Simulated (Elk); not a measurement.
```
CELL_PARAMETERS angstrom
      0.00000     3.24471     3.24471
      3.24471     0.00000     3.24471
      3.24471     3.24471     0.00000
ATOMIC_POSITIONS crystal
  Na 0.00771 0.00771 0.99229
  I  0.50000 0.50000 0.50000
```

Level of theory: LDA (PW92), all-electron FP-LAPW, Elk's shipped species files, APW+lo basis with extra local orbitals (Elk).

The set-up and first iterations of an Elk log for NaI (I4mm, 2 atoms in the cell):

```
│ Elk code version 10.2.4 │

All units are atomic (Hartree, Bohr, etc.)

│ Ground-state run starting from atomic densities │

Lattice vectors :
   0.000000000       6.131603805       6.131603805
   6.131603805       0.000000000       6.131603805
   6.131603805       6.131603805       0.000000000

Unit cell volume      :    461.0544848
Brillouin zone volume :   0.5380062913

Muffin-tin inner radius fraction :   0.1000000000E-01

Nuclei treated as point charges

Species :    1 (Na)
 parameters loaded from : Na.in
 name : sodium
 nuclear charge    :   -11.00000000
 electronic charge :    11.00000000
 atomic mass :    41907.78700
 muffin-tin radius :    2.200000000
 number of radial points in muffin-tin :    799
 atomic positions (lattice), magnetic fields (Cartesian) :
   1 :   0.00000000  0.00000000  0.00000000    0.00000000  0.00000000  0.00000000

Species :    2 (I)
 parameters loaded from : I.in
 name : iodine
   [... lines left out ...]
 using average radius
Maximum |G+k| for APW functions       :    3.333333333
Maximum (1/2)|G+k|²                   :    5.555555556
Maximum |G| for potential and density :    18.00000000
 potential will be trimmed for |G| > 2 gkmax
Constant for pseudocharge density :   12
Radial integration step length :    2

G-vector grid sizes :     50    50    50
Number of G-vectors :    45239

Maximum angular momentum used for
 APW functions                      :   10
 outer part of muffin-tin           :    8
 inner part of muffin-tin           :    4

Total nuclear charge    :   -64.00000000
Total core charge       :    38.00000000
Total valence charge    :    26.00000000
Total excess charge     :    0.000000000
Total electronic charge :    64.00000000

Effective Wigner radius, rₛ :    1.198104104

Number of empty states         :    8
Total number of valence states :   21
Total number of core states    :   38

Conduction state local-orbitals added automatically
Total number of local-orbitals :  213

Exchange-correlation functional :      3     0     0
 Perdew-Wang/Ceperley-Alder, Phys. Rev. B 45, 13244 (1992)
 gradient requirement :    0
 local density approximation (LDA)

Smearing type :    3
 Fermi-Dirac
Smearing width :   0.3674930000E-03
Effective electronic temperature (K) :    116.0451112

Mixing type :    3
 Broyden mixing, J. Phys. A: Math. Gen. 17, L317 (1984)

Kohn-Sham potential initialised from atomic data
│ Self-consistent loop started │
│ Loop number : 1 │
 total energy                :     -7282.13912183
│ Loop number : 2 │
 total energy                :     -7282.05218521
RMS change in Kohn-Sham potential (target) :   0.5003924365E-01 (  0.3700000000E-15)
Absolute change in total energy (target)   :   0.8693662374E-01 (  0.3700000000E-13)
│ Loop number : 3 │
 total energy                :     -7281.21202613
RMS change in Kohn-Sham potential (target) :   0.4409646414E-01 (  0.3700000000E-15)
Absolute change in total energy (target)   :   0.8618932369     (  0.3700000000E-13)
│ Loop number : 4 │
 total energy                :     -7278.95561410
RMS change in Kohn-Sham potential (target) :   0.2806933484E-01 (  0.3700000000E-15)
Absolute change in total energy (target)   :    2.471885336     (  0.3700000000E-13)
│ Loop number : 5 │
 total energy                :     -7276.54830630
RMS change in Kohn-Sham potential (target) :   0.1069112919E-01 (  0.3700000000E-15)
Absolute change in total energy (target)   :    3.025279135     (  0.3700000000E-13)
│ Loop number : 6 │
 total energy                :     -7275.47641569
RMS change in Kohn-Sham potential (target) :   0.2839881072E-02 (  0.3700000000E-15)
Absolute change in total energy (target)   :    1.828210389     (  0.3700000000E-13)
│ Loop number : 7 │
 total energy                :     -7275.09645609
RMS change in Kohn-Sham potential (target) :   0.6446431817E-04 (  0.3700000000E-15)
   [... lines left out ...]
```

Question: Will this run converge, and how will it end?

Answer: The run stopped at the limit of 200 iterations, formally unconverged, because its targets for the change in potential and in energy were set far below numerical noise and could not be met. The total energy had long since settled and was changing only in its last printed digits. The log still prints the energy, gap and forces of the last iteration. The log goes on:

```
Absolute change in total energy (target)   :   0.2529395715E-07 (  0.3700000000E-13)
│ Loop number : 134 │
 total energy                :     -7275.09715631
   [... lines left out ...]
RMS change in Kohn-Sham potential (target) :   0.2885135723E-08 (  0.3700000000E-15)
Absolute change in total energy (target)   :   0.7259859558E-07 (  0.3700000000E-13)
│ Loop number : 198 │
 total energy                :     -7275.09715635
RMS change in Kohn-Sham potential (target) :   0.2861846191E-08 (  0.3700000000E-15)
Absolute change in total energy (target)   :   0.6206300895E-07 (  0.3700000000E-13)
│ Loop number : 199 │
 total energy                :     -7275.09715641
RMS change in Kohn-Sham potential (target) :   0.2828603722E-08 (  0.3700000000E-15)
Absolute change in total energy (target)   :   0.4434059520E-07 (  0.3700000000E-13)
│ Loop number : 200 │
Reached self-consistent loops maximum

Energies :
 Fermi                       :     0.313292658502E-01
 total energy                :     -7275.09715643

Density of states at Fermi energy :   0.2722150498E-06
 (states/Hartree/unit cell)

Estimated indirect band gap :   0.1209121715
 from k-point      1 to k-point      1
Estimated direct band gap   :   0.1209121715
 at k-point      1

Charges :
 core                        :    38.00000000
 valence                     :    26.00000000
 interstitial                :    3.000332252
 muffin-tins (core leakage)
  species :    1 (Na)
   atom    1                 :    10.01309571     (   0.000000000    )
  species :    2 (I)
   atom    1                 :    50.98657203     (  0.2055757689E-03)
 total in muffin-tins        :    60.99966775
 total calculated charge     :    63.99972154
 total charge                :    64.00000000
 error                       :   0.2784625312E-03

│ Self-consistent loop stopped │

   [... lines left out ...]
   IBS                       :    -0.00000000    0.00000000   -0.00323646
   total force               :     0.00000000    0.00000000   -0.00062694
   total magnitude           :     0.00062694
 species :    2 (I)
  atom :    1
   Hellmann-Feynman          :     0.00000000   -0.00000000   -0.00398341
   IBS                       :    -0.00000000    0.00000000    0.00461035
   total force               :     0.00000000    0.00000000    0.00062694
   total magnitude           :     0.00062694
```

The starting cell has typed, rounded lattice constants, without a prior relaxation at this level. Its lattice was rescaled by up to half a per cent. One atom was moved a little off its site on purpose. Spin-orbit coupling is off. Values depend on the basis (sphere radii, cutoffs, local orbitals), which need not be converged.

The run was DFT, LDA (PW92), all-electron FP-LAPW, Elk's shipped species files, APW+lo basis with extra local orbitals. Main settings of its input:

| setting | value |
|---|---|
| xctype | 3 |
| rgkmax | 8 |
| stype | 3 |
| swidth | 0.000367493 Ha |
| ngridk | 3 3 3 |
| tforce | true |
| gmaxvr | 18 1/bohr |
| lmaxapw | 10 |
| lmaxo | 8 |
| nxlo | 2 |
| lorbcnd | true |
| lradstp | 2 |
